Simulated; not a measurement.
# Worked sum: energy of one form of LiH over another

This concerns the energy of one form of LiH over another. The value is E(A) − E(B), in meV per atom.

A: LiH (P6₃/mmc), 4 atoms in the cell; this is a structure built by hand that this text hasn't matched to a measured one.
```xyz
4
Lattice="3.2533 0.0000 0.0000 -1.6267 2.8175 0.0000 0.0000 0.0000 4.0743" Properties=species:S:1:pos:R:3 pbc="T T T"
Li     0.0000     1.8783     1.0186
H      0.0000     1.8783     3.0557
Li     1.6267     0.9392     3.0557
H      1.6267     0.9392     1.0186
```

B: LiH (wurtzite, P6₃mc), 4 atoms in the cell; this is a structure built by hand that this text hasn't matched to a measured one.
```yaml
crystal:
  lattice:
    - [3.13581, 0.00000, 0.00000]
    - [-1.56791, 2.71569, 0.00000]
    - [0.00000, 0.00000, 4.53330]
  atoms:
    - { symbol: Li, position: [0.33333, 0.66667, 0.02054] }
    - { symbol: H, position: [0.66667, 0.33333, 0.10446] }
    - { symbol: Li, position: [0.66667, 0.33333, 0.52054] }
    - { symbol: H, position: [0.33333, 0.66667, 0.60446] }
```

The program with PAW potentials; structures come from PBE relaxations, nuclei static, no net charge. The program runs with its default PAW set. Other levels take these structures. The lattices are those relaxed with PBE, so at other levels the solids can be strained, which adds to the spread. A dispersion term (D3(BJ), or D4 for r2SCAN) was computed beside these levels and is taken off wherever the name lacks it.

Total energies of the cells in eV, at zero smearing width. They compare only within one column; the weights balance every element.

| cell | atoms | weight | PBE | PBE+D3(BJ) |
|---|---|---|---|---|
| A: LiH (P6₃/mmc) | 4 | +1 | -442.69327 | -443.26460 |
| B: LiH (wurtzite) | 4 | −1 | -442.67201 | -443.22487 |

PBE: (-442.69327) − (-442.67201) = -0.021 eV; dividing by 4 atoms gives -5 meV/atom.

PBE+D3(BJ): (-443.26460) − (-443.22487) = -0.040 eV; dividing by 4 atoms gives -10 meV/atom.

What follows from the PBE value: Against the thermal energy at 300 K, k_BT = 25.9 meV, the difference of 5.3 meV per atom is 0.20 k_BT. To turn the order at 1000 K, where k_BT = 86.2 meV, the higher one would need 0.061 k_B per atom more entropy.
